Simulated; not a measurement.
ZnO (P6_3mc), PBE, rigid bands: Condition of this run: functional PBE, cell relaxed with it. band gap 0.75 eV, N_c = 1.41e18 cm⁻³ and N_v = 1.47e20 cm⁻³ at 300 K, conductivity masses along z (a = (3.28, 0.00, 0.00) Å; b = (-1.64, 2.84, 0.00) Å; c = (0.00, 0.00, 5.29) Å) of 0.156 mₑ (electrons) and 2.74 mₑ (holes). Take k_BT = 0.02585 eV.

Task: What thermal injection velocity √(2k_BT/πm) limits a ballistic channel along the direction named?

Result: 1.36e7 cm/s for electrons and 3.25e6 cm/s for holes, a ratio of √(m_h/m_e) = 4.19, for dilute carriers.

Task: Find the intrinsic carrier density and the intrinsic Fermi level.

Result: n_i = √(N_c N_v) exp(−E_g/2k_BT) = 1.44e19 × exp(−14.51) = 7.2e12 cm⁻³. The level lies (k_BT/2) ln(N_v/N_c) = 60 meV from mid-gap (positive towards the conduction band). Each 0.1 eV added to the gap lowers n_i by a factor of 6.9.

Task: A film of it is 5 nm thick, with its normal along the direction named. Estimate the confinement energies in an infinite well.

Result: ħ²π²/(2m t²) = 0.376 eV·nm²/(m/mₑ × t²) gives 96.4 meV for electrons and 5.49 meV for holes, so the gap would widen to about 0.85 eV. Finite barriers and nonparabolic bands lower this, and with several valleys or bands the heaviest mass along the normal sets the lowest level, not this average.

Rigid, parabolic bands with the computed gap; masses take one relaxation time for all states. Spin-orbit coupling is left out; where it splits the top of the valence band, N_v and the p-type Seebeck coefficient come out somewhat high without it.
